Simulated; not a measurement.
A geometry from early in the relaxation of Li on the 1x1 (110) surface of 3C silicon carbide (cut with top plane C + Si), one in a 1x1 cell, started at the site 'hollow Si'.

Host crystal: 3C silicon carbide, with a band gap (PBE, scalar-relativistic without spin-orbit coupling).

```yaml
crystal:
  lattice:
    - [3.09713, 0.00000, 0.00000]
    - [0.00000, 4.38000, 0.00000]
    - [0.00000, 0.00000, 27.00000]
  atoms:
    - { symbol: C, position: [0.00000, 0.73682, 0.35704] }
    - { symbol: Si, position: [0.50000, 0.54251, 0.36602] }
    - { symbol: C, position: [0.50000, 0.23708, 0.41341] }
    - { symbol: Si, position: [0.00000, 0.99317, 0.41191] }
    - { symbol: C, position: [0.00000, 0.74537, 0.47117] }
    - { symbol: Si, position: [0.50000, 0.49527, 0.47189] }
    - { symbol: C, position: [0.50000, 0.24392, 0.52908] }
    - { symbol: Si, position: [0.00000, 0.99397, 0.52800] }
    - { symbol: C, position: [0.00000, 0.73381, 0.58605] }
    - { symbol: Si, position: [0.50000, 0.48953, 0.58836] }
    - { symbol: C, position: [0.50000, 0.23192, 0.64410] }
    - { symbol: Si, position: [0.00000, 0.03109, 0.63448] }
    - { symbol: Li, position: [0.00000, 0.27866, 0.71634] }
```

Slab: 13 atoms, 7.7 Å thick at the start under the adsorbate (thin: gaps and levels are the slab's own); k 6x6x1, smearing 0.01 eV, dipole-corrected; one frame; held to the start's symmetry, so lower structures may exist; spin-polarised, no spin-orbit, no U, no dispersion correction.

### Question
Which of the free atoms feel forces over three tenths of the largest in PBE run with an electronic-structure code, and what are they? Held atoms (counted from 1): 1, 2, 3, 4, 5, 6.

### Answer


```
atom  Fx (eV/Å)     Fy     Fz
----  ---------  -----  -----
Si12       0.00  -1.00  -0.02
C11        0.00   0.49   0.72
Li13       0.00   0.39  -0.39
Si10       0.00   0.11  -0.49
```
